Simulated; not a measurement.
Take ZnSe in the zinc blende structure (space group F-43m, No. 216) as the base.

```xyz
2
Lattice="0.0000 2.8665 2.8665 2.8665 0.0000 2.8665 2.8665 2.8665 0.0000" Properties=species:S:1:pos:R:3 pbc="T T T"
Zn     0.0000     0.0000     0.0000
Se     1.4332     1.4332     1.4332
```

Cartesian axes are those of the cell as printed.

Computed with PBE, PAW, 420 eV (no spin-orbit coupling).

For the base:

The valley order is Γ 1.15 eV; L along ⟨111⟩ 2.49 eV. The electron mass is 0.090 mₑ (at Γ).

Perturbation: biaxial strain +0.50 %, plane normal [001], relaxed out of plane (Cartesian); in-plane vectors clamped, the third vector and the atoms free.

Task: What happens to the valley order?

Result: The valley order (the lowest conduction-band minima on the path, energy above the VBM, named in the base's zone) becomes Γ 1.11 eV; L along [1-1-1] 2.45 eV (base: Γ 1.15 eV; L along ⟨111⟩ 2.49 eV).

Task: Estimate the effect on the electron mass.

Result: The electron mass changes from 0.090 mₑ (at Γ) to 0.089 mₑ (at Γ).

The levels and masses belong to the bands next to the band gap. Effective masses come from finite differences of ±0.01 Å⁻¹. Whether these cells are dynamically stable was not tested.
